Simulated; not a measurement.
Base system: a 16-atom supercell of ZnO in the wurtzite structure (space group P6_3mc, No. 186; a = 3.280 Å, c = 5.294 Å) at its relaxed geometry.

Computed with PBE/PAW, no spin-orbit coupling, earlier PAW set.

For the base:

The pressure comes out as 0.0 GPa.

Now apply this change: a neutral H interstitial (started 2.01 Å from the nearest host atom), atoms relaxed at fixed cell, starting from a slightly rattled geometry.

Predict the new pressure.

The pressure goes from zero to 1.5 GPa.

What does the calculation give for the final site of the added atom after the change?

The final site of the added atom is 3 Zn at 1.96 Å (trigonal pyramidal).

Estimate the effect on the largest displacement of a host atom from its site in the perfect cell.

The largest displacement of a host atom from its site in the perfect cell is 0.06 Å.

The relaxation started from one site only and ended in a metastable one: hydrogen in ZnO is more stable bonded to an oxygen atom, where it acts as a shallow donor. The pressure and displacements here belong to the site among the zinc atoms. In so small a cell the defect repeats every few ångströms: this is an ordered compound, not a dilute defect. The mesh was chosen for an insulator and is coarse for the gapless case. The defect cell is spin-polarised and ends with 1.0 μB.
